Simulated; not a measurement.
Amorphous gallium oxide (Ga₂₄O₃₆)

The cell was made by melting and quenching with the CHGNet potential and then relaxed with DFT. O atoms were pushed apart under 1.9 Å during the dynamics, to hinder bonds among them. It is the lowest in DFT energy of 2 quenches. It is a model cell: composition and starting density were chosen by hand, and all elements were melted together. No dispersion term was used.

Methods: PBE, scalar-relativistic without spin-orbit coupling; HSE06, scalar-relativistic without spin-orbit coupling. Geometry, pressure, stress and energy are those of the PBE run. Its sampling: a 2×2×2 Γ-centred mesh; Fermi-Dirac width 0.02 eV; no spin polarisation. Other functionals are single points at the zone centre (r2SCAN at 500 eV; exact exchange cut at the cell's faces), free to take moments where seeds were set. At PBE the levels at the filled edge of the gap are localised (band-tail or defect states), and the nearest spread-out levels lie 2.1 eV apart at the zone centre.

```json
{
 "number_of_atoms_in_the_cell": "60",
 "Density (volume relaxed, without dispersion)": "4.97 g/cm³",
 "volume_per_atom": "12.53 Å³",
 "Pressure on a 2×2×2 Γ-centred mesh": "0.20 GPa",
 "Largest force and stress component on that mesh (the relaxation ran on the zone centre alone)": "0.07 eV/Å and 0.9 GPa",
 "Energy relative to beta Ga2O3 (lowest mix at this level among the phases computed, not always the ambient ones)": "0.125 eV/atom",
 "Level gap on a 2×2×2 Γ-centred mesh (PBE)": "1.72 eV",
 "Level gap at the zone centre (PBE)": "1.70 eV",
 "Level gap at the zone centre (HSE06)": "3.42 eV"
}
```

Bonds are counted up to Ga-Ga 2.68 Å, Ga-O 2.50 Å, O-O 1.58 Å. Two cations that share two anions don't count as bonded, nor two that share one unless they lie closer than Ga-Ga 2.61 Å.

```json
{
  "Mean coordination of Ga by anions": "4.62 (10 with 4, 13 with 5, 1 with 6)",
  "Mean coordination of O": "3.08 (2 with 2, 29 with 3, 5 with 4)",
  "Mean Ga-O bond": "1.945 Å (spread 0.111 Å, 111 counted)",
  "Bond angle at Ga": "mean 107.1°, spread 23.6°"
}
```

Its density started from a set value of 5.04 g/cm³. The simulated quench (nominally 88 K/ps over its main leg) is rapid and tends to freeze in more defects than a deposited or slowly cooled glass has. Values belong to this one cell and scatter from quench to quench. The volume was free in the relaxation, at fixed shape. Stress components on the final sampling reach 0.9 GPa.
